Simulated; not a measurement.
We consider BaF2 (P6₃/mmc, No. 194, 6 atoms in the cell; start mp-8644; a measured phase of this formula has another space group), described by LDA (plane waves, PAW).

Settings: plane-wave cutoff 520 eV, 12×12×6 k mesh (along the axes of the cell as run), Fermi–Dirac smearing 0.01 eV, scalar-relativistic PAW data made under PBE.

Cell (relaxed at this level):

```
BaF2
1.0
    4.31090     0.00000     0.00000
   -2.15545     3.73335     0.00000
    0.00000     0.00000     5.79072
Ba F
2 4
Direct
  0.33333   0.66667   0.25000
  0.66667   0.33333   0.75000
  0.00000   0.00000   0.50000
  0.00000   0.00000   0.00000
  0.66667   0.33333   0.25000
  0.33333   0.66667   0.75000
```

Question: Predict the band gap, smallest direct gap on the k points sampled and Γ–Γ gap.

Answer: 
band gap: 5.89 eV
smallest direct gap on the k points sampled: 6.09 eV
Γ–Γ gap: 6.58 eV

Spin–orbit coupling is not included.

The result took around 30 core-seconds (rough).

A start named mp-… is a Materials Project structure, which need not be a measured phase.

The program is a first-principles code.
